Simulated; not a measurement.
GaN (P6_3mc), r2SCAN with spin-orbit coupling, rigid bands. Band gap 2.35 eV, N_c = 2.13e18 cm⁻³ and N_v = 9.16e19 cm⁻³ at 300 K, conductivity masses along z (a = (3.18, 0.00, 0.00) Å; b = (-1.59, 2.76, 0.00) Å; c = (0.00, 0.00, 5.18) Å) of 0.180 mₑ (electrons) and 1.71 mₑ (holes). Take k_BT = 0.02585 eV.

Question: Find the intrinsic carrier density and the intrinsic Fermi level.

Answer: n_i = √(N_c N_v) exp(−E_g/2k_BT) = 1.40e19 × exp(−45.45) = 2.5e-1 cm⁻³. The level lies (k_BT/2) ln(N_v/N_c) = 49 meV from mid-gap (positive towards the conduction band). Each 0.1 eV added to the gap lowers n_i by a factor of 6.9.

Question: What built-in voltage has an abrupt junction with N_A = 1e16 and N_D = 1e17 cm⁻³, all dopants ionised?

Answer: V_bi = E_g/e − (k_BT/e) ln(N_c N_v/(N_A N_D)) = 2.35 − 0.02585 × 12.18 = 2.04 V, for the computed gap.

Question: What thermal injection velocity √(2k_BT/πm) limits a ballistic channel along the direction named?

Answer: 1.27e7 cm/s for electrons and 4.11e6 cm/s for holes, a ratio of √(m_h/m_e) = 3.08, for dilute carriers.

Rigid bands with the computed gap; masses take one relaxation time for all states.
